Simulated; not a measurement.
A junction of AlAs and GaP (zinc blende or diamond type) with the (110) plane, the lattice of AlAs, plain interfaces has a valence offset of +0.26 eV and a conduction offset of -0.24 eV (GaP less AlAs; cell of 7/7 layers).

Plane-wave PAW runs of the program at 420 eV without spin–orbit coupling: superlattices relaxed at PBE give the line-up of the potential, and HSE06 the edges of the strained bulks, on coarser meshes and at the points of PBE's edges. Conduction edges are the lowest valleys, and lattices are PBE's, which mostly lie over measured ones. Materials are held in the type named, stable or not, and perovskites are cubic and untilted by symmetry.

The pair is picked from cases where an offset moves by 0.05 eV or more.

Question: How do they change on going to the lattice of GaP, all else kept?

Answer: The valence offset moves by -0.47 eV to -0.21 eV, and the conduction offset moves by +0.90 eV to +0.66 eV.
